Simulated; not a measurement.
Consider the formation energy of W3N (A15 (Cr3Si type), Pm-3n) from the elements. Reaction: 3 W (bcc) + 1/2 N2 (gas) → W3N (A15 (Cr3Si type)). The sign is products less reactants. The value is per atom of the solid.

W3N (A15 (Cr3Si type), Pm-3n), 8 atoms in the cell; this is a structure built by hand that this text hasn't matched to a measured one; spin state with PBE: run without spin, k-point mesh 10×10×10 on the run's own vectors.
```
CELL_PARAMETERS angstrom
      4.83888     0.00000     0.00000
      0.00000     4.83888     0.00000
      0.00000     0.00000     4.83888
ATOMIC_POSITIONS crystal
  W  0.25000 0.00000 0.50000
  W  0.75000 0.00000 0.50000
  W  0.00000 0.50000 0.25000
  W  0.00000 0.50000 0.75000
  W  0.50000 0.25000 0.00000
  W  0.50000 0.75000 0.00000
  N  0.00000 0.00000 0.00000
  N  0.50000 0.50000 0.50000
```

W (bcc, Im-3m), 1 atom in the cell; spin state with PBE: run without spin, k-point mesh 26×26×26 on the run's own vectors. Conventional cell: a = 3.1837 Å, b = 3.1837 Å, c = 3.1837 Å, α = 90.00°, β = 90.00°, γ = 90.00°.

An isolated N2 molecule (singlet) in a box of 11 × 11 × 13 Å.

All numbers come from an electronic-structure code, plane waves with PAW, the program's default PAW set, cutoff 500 eV. The structures are at rest with PBE; other levels are single points on them. Neutral cells; Fermi-Dirac smearing of at most 0.10 eV in the solids, energies taken to zero width. The lattices are those relaxed with PBE, so at other levels the solids can be strained. A dispersion term (D3(BJ), or D4 for r2SCAN) was computed beside these levels and is taken off wherever the name lacks it. Static lattices, no vibrational contributions. The structures are the rest points that the relaxations reached, not proven lowest. Spin-orbit coupling is left out. The d electrons get no Hubbard U.

Give the value at the level r2SCAN.

1.37 eV/atom, for 3 W (bcc) + 1/2 N2 (gas) → W3N (A15 (Cr3Si type)).
